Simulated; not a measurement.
**What tensor shear ε_xy = +1.33 % does to Ag2O**

Base system: Ag₂O (space group Pn-3m, No. 224; a = 4.812 Å). Axes: x, y, z lie along the cube axes.

Now apply this change: tensor shear ε_xy = +1.33 % (engineering shear γ = 0.0266), atoms relaxed at fixed cell.

All numbers come from PBE/PAW, no spin-orbit coupling. k-mesh 7×7×7 (Γ-centred); smearing 0.05 eV (Fermi–Dirac).

The volume per atom hardly moves (18.58 Å³ against 18.57 Å³) and the space group becomes Cmme (No. 67) (base: Pn-3m (No. 224)). The energy hardly moves and the pressure (mean of the normal stresses, compression positive) stays 0.0 GPa. The band gap is still zero and the largest internal atomic displacement is 0.029 Å. The stress (xx, yy, zz, yz, xz, xy; compression positive) is (0.0, 0.0, 0.0, 0.0, 0.0, 0.0) GPa (rough).

A case with no gap was solved on a k-mesh chosen for an insulator, which is coarse for it. Without a gap, meshes like the base's 7×7×7 leave anisotropic stresses uncertain by several tenths of a GPa, and small strain energies with them. The cells carry an imposed strain or load. No phonon test of stability was made. No Hubbard U is applied, and correlation can decide whether such a compound is a metal. The final runs are not spin-polarised. A zero or small gap of Ag2O can be the functional's error rather than a property of the material.
